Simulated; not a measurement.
We consider CdCO₃ (R-3c, No. 167), described by PBEsol (PAW).

Settings: plane-wave cutoff 520 eV, 8×8×8 k mesh, Fermi–Dirac smearing 0.01 eV, scalar-relativistic PAW data made under PBE.

Cell (relaxed at this level):

```
CdCO3
1.0
    2.47098     1.42662     5.39512
   -2.47098     1.42662     5.39512
    0.00000    -2.85324     5.39512
Cd O C
2 6 2
Cartesian
  0.00000   0.00000   8.09268
  2.47098   1.42662   5.39512
 -1.82596  -0.30942   6.74390
  1.82596   0.30942   9.44146
  0.64502   1.73603   6.74390
 -0.64502  -1.73603   9.44146
  1.18094  -1.42662   6.74390
 -1.18094   1.42662   9.44146
  0.00000   0.00000  12.13902
  0.00000   0.00000   4.04634
```

Problem. Predict the band gap and bulk modulus B0.

Solution. 
- band gap = 2.80 eV (on the SCF k mesh)
- bulk modulus B0 = 96.0 GPa

Note: the bulk modulus is −V dP/dV from two relaxed cells at ±2 % in volume.

Spin–orbit coupling is not included.
